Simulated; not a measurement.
Consider a (110) superlattice of 7 layers of AlAs and 7 of BeTe (both in the zinc blende type), in-plane lattice that of BeTe; the cell holds Al7As7Be7Te7. Offsets are the edge of BeTe less that of AlAs.

Methods: PBE (plane waves to 420 eV, PAW); HSE06 (plane waves to 420 eV, PAW). Geometries and values that name no level are of the first. No spin–orbit coupling; with elements this heavy it can move edges by tenths of an eV. Its k-point mesh 6×4×1, Fermi–Dirac width 0.01 eV. HSE06 ran on meshes of its own (5×4×5); its edges and gaps are taken over the mesh and over extra points off it, mostly where PBE has its edges.

**Question.** Predict its period, gap and band alignment.

**Answer.** 
- period: 28.29 Å
- in-plane lattice vector: 4.005 Å
- strain of bulk AlAs held on this lattice, in plane and along the normal: -1.13 %, then +0.69 %
- PBE gap of the superlattice over the mesh and listed points off it: 1.52 eV
- valence offset, BeTe less AlAs (PBE): -0.01 eV
- conduction offset, BeTe less AlAs (PBE): +0.65 eV
- valence offset, BeTe less AlAs (HSE06 edges on the PBE line-up): -0.01 eV
- conduction offset, BeTe less AlAs (HSE06 edges on the PBE line-up): +0.69 eV
